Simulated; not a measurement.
Cell of (AlAs)7/(GaAs)7 zinc blende (110) superlattice on AlAs, with its geometry taken from a PBE run:

```yaml
crystal:
  lattice:
    - [4.05122, 0.00000, 0.00000]
    - [0.00000, 5.72716, 0.00000]
    - [0.00000, 0.00000, 28.42524]
  atoms:
    - { symbol: Al, position: [0.00000, 0.99996, 0.99989] }
    - { symbol: As, position: [0.50000, 0.24902, 0.99994] }
    - { symbol: Al, position: [0.50000, 0.49968, 0.07110] }
    - { symbol: As, position: [0.00000, 0.74960, 0.07113] }
    - { symbol: Al, position: [0.00000, 0.99959, 0.14239] }
    - { symbol: As, position: [0.50000, 0.24956, 0.14237] }
    - { symbol: Al, position: [0.50000, 0.49956, 0.21365] }
    - { symbol: As, position: [0.00000, 0.74959, 0.21365] }
    - { symbol: Al, position: [0.00000, 0.99959, 0.28492] }
    - { symbol: As, position: [0.50000, 0.24956, 0.28493] }
    - { symbol: Al, position: [0.50000, 0.49968, 0.35621] }
    - { symbol: As, position: [0.00000, 0.74960, 0.35618] }
    - { symbol: Al, position: [0.00000, 0.99996, 0.42742] }
    - { symbol: As, position: [0.50000, 0.24902, 0.42737] }
    - { symbol: Ga, position: [0.50000, 0.49998, 0.49893] }
    - { symbol: As, position: [0.00000, 0.75114, 0.49880] }
    - { symbol: Ga, position: [0.00000, 0.99999, 0.57049] }
    - { symbol: As, position: [0.50000, 0.25044, 0.57049] }
    - { symbol: Ga, position: [0.50000, 0.50026, 0.64205] }
    - { symbol: As, position: [0.00000, 0.75070, 0.64209] }
    - { symbol: Ga, position: [0.00000, 0.00030, 0.71365] }
    - { symbol: As, position: [0.50000, 0.25072, 0.71365] }
    - { symbol: Ga, position: [0.50000, 0.50026, 0.78525] }
    - { symbol: As, position: [0.00000, 0.75070, 0.78522] }
    - { symbol: Ga, position: [0.00000, 0.99999, 0.85681] }
    - { symbol: As, position: [0.50000, 0.25044, 0.85682] }
    - { symbol: Ga, position: [0.50000, 0.49998, 0.92837] }
    - { symbol: As, position: [0.00000, 0.75114, 0.92850] }
```

These are HSE06 (plane waves to 420 eV, PAW) values and carry that method's errors. No spin–orbit coupling. Its k-point mesh 4×3×1, Fermi–Dirac width 0.01 eV. HSE06 ran on meshes of its own (4×3×1); its edges and gaps are taken over the mesh and over extra points off it, mostly where PBE has its edges.

Q: Give the plane-averaged electrostatic potential energy of an electron along the normal (the smooth PAW potential), about its mean over the cell. Sample it roughly every 0.5 Å; such rows can miss the tops of the peaks, so peak heights that differ between rows can come from the sampling alone.

A: 
```
z (Å) | V (eV)
    0.000 | ####### -0.35
    0.444 | #### -0.62
    0.888 | ######################### 1.38
    1.480 | ###### -0.44
    1.925 | ###### -0.40
    2.369 | #### -0.64
    2.813 | #################### 0.85
    3.405 | ########## -0.03
    3.849 | ##### -0.50
    4.293 | ##### -0.55
    4.738 | ############# 0.23
    5.330 | ################ 0.55
    5.774 | #### -0.61
    6.218 | ###### -0.45
    6.662 | ######## -0.27
    7.254 | ####################### 1.16
    7.699 | #### -0.65
    8.143 | ###### -0.38
    8.587 | #### -0.57
    9.179 | ############################ 1.59
    9.623 | ##### -0.54
   10.067 | ###### -0.38
   10.511 | ### -0.65
   10.956 | ###################### 1.07
   11.548 | ######## -0.22
   11.992 | ###### -0.44
   12.436 | #### -0.57
   12.880 | ################ 0.56
   13.472 | ############### 0.39
   13.917 |  -0.98
   14.361 |  -0.97
   14.805 | ########## -0.07
   15.397 | ####################### 1.21
   15.841 | # -0.90
   16.285 |  -0.93
   16.729 | #### -0.58
   17.322 | ############################## 1.78
   17.766 | ### -0.68
   18.210 | # -0.93
   18.654 | # -0.86
   19.098 | ######################### 1.38
   19.690 | ######## -0.22
   20.135 |  -0.95
   20.579 |  -0.96
   21.023 | ################# 0.65
   21.615 | ############### 0.43
   22.059 |  -0.96
   22.503 |  -0.96
   22.947 | ########## -0.06
   23.540 | ####################### 1.18
   23.984 | # -0.91
   24.428 | # -0.93
   24.872 | #### -0.56
   25.464 | ############################## 1.79
   25.908 | ### -0.69
   26.353 |  -0.94
   26.797 | # -0.88
   27.389 | ############################## 1.82
   27.833 | ######## -0.21
   28.277 | ###### -0.42
```
